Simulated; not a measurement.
The parent structure is TiO₂ in the anatase structure (space group I4_1/amd, No. 141; a = 3.7698 Å, c = 9.5517 Å). Axes: x, y, z lie along a, b, c of the conventional cell.

All numbers come from PBEsol, without spin-orbit coupling.

For the base:

* **Width of the top valence band**: 0.84 eV
* **Band gap**: 2.11 eV

Modification: the cell is compressed by 0.60 % along z with no lateral relaxation; the atoms relax in the strained cell.

Question: How does this affect the width of the top valence band?

Answer: The width of the top valence band is nearly the same (0.84 eV against 0.85 eV).

Question: Estimate the effect on the band gap.

Answer: The band gap shrinks by 0.02 eV (2.11 eV → 2.09 eV).

Stability against distortions was not tested. All final runs are without spin polarisation.
